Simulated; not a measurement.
Bond-angle distributions (per cent of the angles at each element, bins of 10°) of a relaxed model of amorphous Hf$_{10}$Al$_{10}$O$_{35}$ at 6.57 g/cm³. Level of theory: PBE, scalar-relativistic without spin-orbit coupling (plane waves to 420 eV, PAW).

Preparation: random packing, a CHGNet melt and quench, and a DFT relaxation. O atoms were pushed apart under 1.9 Å during the dynamics, to hinder bonds among them. The hot cell started wider than the set density and was brought back towards it in steps. It is the lowest in DFT energy of 2 quenches. It is a model cell: composition and starting density were chosen by hand, and all elements were melted together. No dispersion term was used. A short ab initio anneal came between quench and relaxation. Its density started from a set value of 6.57 and ended at 6.57 g/cm³. The simulated quench (nominally 380 K/ps over its main leg) is rapid and tends to freeze in more defects than a deposited or slowly cooled glass has. Values belong to this one cell and scatter from quench to quench. The volume was held where the preparation left it and the shape relaxed, at a PBE pressure of -3.1 GPa (tension). Stress components on the final sampling reach 3.2 GPa.

Bonds are counted up to Hf-Hf 3.34 Å, Hf-Al 3.00 Å, Hf-O 2.60 Å, Al-Al 2.66 Å, Al-O 2.20 Å, O-O 1.58 Å. Two cations that share two anions don't count as bonded, nor two that share one unless they lie closer than Hf-Hf 3.25 Å, Hf-Al 2.92 Å, Al-Al 2.59 Å.

```
angle (°)  at Hf  at Al  at O
---------  -----  -----  ----
50-60          0      0     0
60-70          5      0     0
70-80         26      5     0
80-90         15     24     3
90-100        11     18    23
100-110        7     22    20
110-120        9     12    18
120-130        6      2    16
130-140        5      6    11
140-150        9      1     4
150-160        4      5     3
160-170        2      5     1
170-180        1      1     0
```

They go with these counts of neighbours within the cut-offs, cation contacts included: Hf mean 6.3, most often 6; Al mean 4.7, most often 5; O mean 3.1, most often 3.
